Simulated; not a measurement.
Start from CsBr in the CsCl type structure (space group Pm-3m, No. 221).

```yaml
crystal:
  lattice:
    - [4.38897, 0.00000, 0.00000]
    - [0.00000, 4.38897, 0.00000]
    - [0.00000, 0.00000, 4.38897]
  atoms:
    - { symbol: Cs, position: [0.00000, 0.00000, 0.00000] }
    - { symbol: Br, position: [0.50000, 0.50000, 0.50000] }
```

Cartesian axes are those of the cell as printed.

Method: PBE (PAW; 420 eV plane waves; spin-orbit coupling left out).

Free-standing slabs (2 atom(s) a layer) normal to [110] with 15 Å of vacuum; in-plane cell held at bulk.

One change was made to it. Results:

The band gap shrinks by 0.43 eV, from 4.26 eV to 3.83 eV; the shortest interatomic distance falls by 0.070 Å, from 3.801 Å to 3.731 Å.

Which change produced these results?
(A) 2 layers
(B) 6 layers
(C) 3 layers
(D) 1 layer

B, 6 layers. For comparison, the shortest interatomic distance in the other runs: 1 layer gives 3.801 Å; 3 layers gives 3.742 Å; 2 layers gives 3.690 Å.

Semilocal Kohn–Sham gaps tend to fall short of experiment. Stability against distortions was not tested.
